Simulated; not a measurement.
PbSe with two functionals, biaxial strain −0.79 %, plane normal [111], relaxed out of plane

The parent structure is PbSe in the rock salt structure (space group Fm-3m, No. 225; a = 6.218 Å). Axes: x, y, z lie along the cube axes.

(Cell as relaxed with PBE.)

Levels (PAW, earlier PAW set): PBE (420 eV, no spin-orbit coupling); r2SCAN (500 eV, scalar-relativistic without spin-orbit coupling).

Each level relaxes its own structure.

```tsv
base	PBE	r2SCAN
volume per atom	30.05 Å³	29.47 Å³
lattice parameter a	6.218 Å	6.178 Å
band gap	0.44 eV	0.67 eV
```

Perturbation: compressive biaxial strain of 0.79 % in the plane normal to [111], as in epitaxy on a mismatched substrate; the out-of-plane cell vector and the atoms relax.

```json
[
 {"quantity": "band gap", "PBE": "0.33 eV", "r2SCAN": "?"},
 {"quantity": "hole mass", "PBE": "0.16 mₑ along k, 0.11 mₑ across (at L)", "r2SCAN": "?"},
 {"quantity": "mean in-plane stress (compression positive)", "PBE": "+0.6 GPa", "r2SCAN": "?"},
 {"quantity": "volume per atom", "PBE": "29.81 Å³", "r2SCAN": "?"},
 {"quantity": "shift of the gap caused by the change", "PBE": "-0.11 eV", "r2SCAN": "?"}
]
```

Question: Given the PBE results, estimate those of r2SCAN.

Answer: 
- band gap, r2SCAN: 0.55 eV
- hole mass, r2SCAN: 0.22 mₑ along k, 0.11 mₑ across (at L)
- mean in-plane stress (compression positive), r2SCAN: +0.6 GPa
- volume per atom, r2SCAN: 29.24 Å³
- shift of the gap caused by the change, r2SCAN: -0.13 eV

PBE's band gap lies 0.22 eV below r2SCAN's; PBE's volume per atom lies 0.565 Å³ above r2SCAN's (1.9 %); the two agree on the in-plane stress. Neither level is exact; r2SCAN is the comparison here, not a measurement.

With Pb present, leaving out spin-orbit coupling can change the band edges. Effective masses come from finite differences of ±0.01 Å⁻¹. Along k means along the line from Γ to the band edge. Whether these cells are dynamically stable was not tested.
